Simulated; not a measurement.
Start of a relaxation of AlN-ML on BP-ML (BP-ML is planar boron phosphide; facing Al atop P, held by symmetry; BP-ML and AlN-ML a predicted or substrate-bound sheet, here free; layers strained to one cell):

```yaml
crystal:
  lattice:
    - [3.20577, 0.00000, 0.00000]
    - [-1.60289, 2.77628, 0.00000]
    - [0.00000, 0.00000, 21.35000]
  atoms:
    - { symbol: B, position: [0.33333, 0.66667, 0.42155] }
    - { symbol: P, position: [0.66667, 0.33333, 0.42155] }
    - { symbol: Al, position: [0.66667, 0.33333, 0.57845] }
    - { symbol: N, position: [0.00000, 0.00000, 0.57845] }
```

These are PBE+D3(BJ) (plane waves to 420 eV, PAW) values and carry that method's errors. No spin–orbit coupling. Its k-point mesh 12×12×1, Fermi–Dirac width 0.01 eV. A dipole correction is on.

Held fixed: the whole cell; free forces relaxed under 0.012 eV/Å.

**Question.** What does it relax into, and how much energy is released?

**Answer.** The energy falls by 0.007 eV, and the end has space group P3m1, which the start had and the run cannot lower; the largest move of an atom within the cell is 0.075 Å (P2).

```yaml
crystal:
  lattice:
    - [3.20577, 0.00000, 0.00000]
    - [-1.60289, 2.77628, 0.00000]
    - [0.00000, 0.00000, 21.35000]
  atoms:
    - { symbol: B, position: [0.33333, 0.66667, 0.42291] }
    - { symbol: P, position: [0.66667, 0.33333, 0.42505] }
    - { symbol: Al, position: [0.66667, 0.33333, 0.57529] }
    - { symbol: N, position: [0.00000, 0.00000, 0.57675] }
```
